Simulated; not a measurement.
Base system: V in the bcc (W type) structure (space group Im-3m, No. 229; a = 2.9587 Å).

The other end (x = 1) is Ta in the bcc (W type) structure (space group Im-3m, No. 229): 17.68 Å³/atom, gap zero.

The values are results of PBEsol (PAW; 420 eV plane waves; no spin-orbit coupling), not measurements.

For the base:

- Volume per atom: 12.95 Å³

Perturbation: Ta replaces 75.0 % of the V, ordered in a cell of 4 atoms (starting symmetry P4/mmm) and fully relaxed.

Starting cell:

```yaml
crystal:
  lattice:
    - [0.00000, -3.20713, 0.00000]
    - [0.00000, 0.00000, -3.20713]
    - [6.41426, 0.00000, 0.00000]
  atoms:
    - { symbol: Ta, position: [0.00000, 0.00000, 0.00000] }
    - { symbol: V, position: [0.50000, 0.50000, 0.75000] }
    - { symbol: Ta, position: [0.00000, 0.00000, 0.50000] }
    - { symbol: Ta, position: [0.50000, 0.50000, 0.25000] }
```

**Question.** What does the calculation give for the mixing energy and volume per atom after the change?

**Answer.** The mixing energy amounts to +0.03 eV/atom (to 0.01 eV only: unlike meshes or grids); the volume per atom goes up by 3.59 Å³, from 12.95 Å³ to 16.54 Å³.

Each cell is one ordered arrangement of few atoms, which overstates ordering effects compared with a random alloy. No phonon test of stability was made. Seeded moments were not kept for x(Ta) = 0.75, 4 atoms, P4/mmm and the base. All final runs are without spin polarisation.
